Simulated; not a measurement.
Faces of alpha tin at Δμ(H) = −1.2 eV, no Cl: the lowest computed structure of each face and its surface energy. Each slab's bottom is built like the top and closed by H; its share is half the symmetric H-closed slab's excess energy. Atoms count from the bulk crystal, ½ H2 and ½ Cl2 at 0 K; no zero-point or thermal terms; the lowest (100) structure is a 2×1 cell, those of (110) and (111) are unreconstructed 1×1 cells. Symmetry held the top atoms of (110) level, so buckling, which could lower its γ, is left out. Larger reconstructions aren't covered. Small differences also carry the error of unlike k-meshes.

Calculation: PBE (plane waves to 420 eV, PAW).

```json
[
 {"face": "(100)", "area of the 1x1 cell (Å²)": "22.2", "structures tried": "7", "lowest structure": "1 pair of surface atoms bonded, no caps", "γ (J/m²)": "?"},
 {"face": "(110)", "area of the 1x1 cell (Å²)": "31.3", "structures tried": "4", "lowest structure": "no caps", "γ (J/m²)": "?"},
 {"face": "(111)", "area of the 1x1 cell (Å²)": "19.2", "structures tried": "2", "lowest structure": "no caps", "γ (J/m²)": "?"}
]
```

**Question.** Fill in the missing entries.

**Answer.** 
- (100), γ (J/m²): 0.52
- (110), γ (J/m²): 0.80
- (111), γ (J/m²): 0.67
